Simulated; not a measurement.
Carrier properties of BP under load (space group Imm2)

Given:

```
CELL_PARAMETERS angstrom
     -0.00565     2.26273     2.27051
      2.26273    -0.00565     2.27051
      2.25708     2.25708     0.00000
ATOMIC_POSITIONS crystal
  B  0.99980 0.99980 0.00020
  P  0.25020 0.25020 0.24980
```

Calculation: r2SCAN with spin-orbit coupling, rigid bands (plane waves, PAW). Condition of this run: uniaxial stress along [110] of 2 GPa (compression positive) (the target of the relaxation). How the cell was made: cell and atoms relaxed with r2SCAN, then loaded as said.

| Quantity | Value |
|---|---|
| band gap | 1.35 eV |
| electron conductivity mass (300 K, dilute) | 0.38 (x), 0.38 (y), 0.25 (z) mₑ |
| hole conductivity mass (300 K, dilute) | 0.39 (x), 0.39 (y), 0.37 (z) mₑ |
| effective density of states N_c (300 K) | 2.9e19 cm⁻³ |
| effective density of states N_v (300 K) | 1.2e19 cm⁻³ |
| density-of-states mass, electrons | 1.11 mₑ |
| density-of-states mass, holes | 0.61 mₑ |
| Seebeck coefficient, n-type 1e19 cm⁻³, 300 K | -324 μV/K |
| best n-type power factor at 300 K for τ = 10 fs (best of x, y and z; densities from 1e16 to 1e21 cm⁻³ tried, whether or not they can be reached) | 20 μW/(cm·K²) at 1e20 cm⁻³ |
| Seebeck coefficient, p-type 1e19 cm⁻³, 300 K | 300 μV/K |
| best p-type power factor at 300 K for τ = 10 fs (best of x, y and z; densities from 1e16 to 1e21 cm⁻³ tried, whether or not they can be reached) | 14.2 μW/(cm·K²) at 1e20 cm⁻³ |

x, y and z are the Cartesian axes of the cell above. Under this load x and y are not principal axes: the hole conductivity has a large xy term, so holes are much lighter along [110] than along [1-10], which the nearly equal x, y and z values hide.

Rigid bands; masses and Seebeck coefficients take one relaxation time τ for all states and one kind of carrier; polarons and phonon drag are left out.
